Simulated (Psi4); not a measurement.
Psi4 1.11, HF/cc-pvtz: C#C[Si@](F)(Cl)[SiH2][SiH3], 13 atoms. The geometry is a generated start, not checked to be a minimum at this level.

```yaml
task: energy
method: scf
basis: cc-pvtz
scf_type: df (default)
guess: auto, which took SAD (default)
diis_max_vecs: 10 (default)
scf_initial_accelerator: adiis (default)
e_convergence: 1e-06 (default)
d_convergence: 1e-06 (default)
basis_functions: 310
```

On 4 threads. Build: conda-forge: OpenMP (LLVM), MKL, Libint2. Single runs; times are not shown.

Values of memory tried: 8 GB, 4 GB, 2 GB, 1 GB, 0.5 GB, 0.3 GB.

**Question.** What happens as the memory setting falls?

**Answer.** It runs down to 0.3 GB, the lowest tried, with the same result. At 8 GB: SCF: fitted integrals in core. From 0.3 GB down: SCF: fitted integrals on disk.

| memory | path | peak memory |
|---|---|---|
| 8 GB | SCF: fitted integrals in core | 1.3 GiB |
| 4 GB | SCF: fitted integrals in core | 1.3 GiB |
| 2 GB | SCF: fitted integrals in core | 1.3 GiB |
| 1 GB | SCF: fitted integrals in core | 1.1 GiB |
| 0.5 GB | SCF: fitted integrals in core | 0.98 GiB |
| 0.3 GB | SCF: fitted integrals on disk | 0.69 GiB |

Peak memory is the kernel's count for the largest process, libraries included and scratch files not. The peak passes the setting at 1 GB, 0.5 GB, 0.3 GB: it is no hard cap.
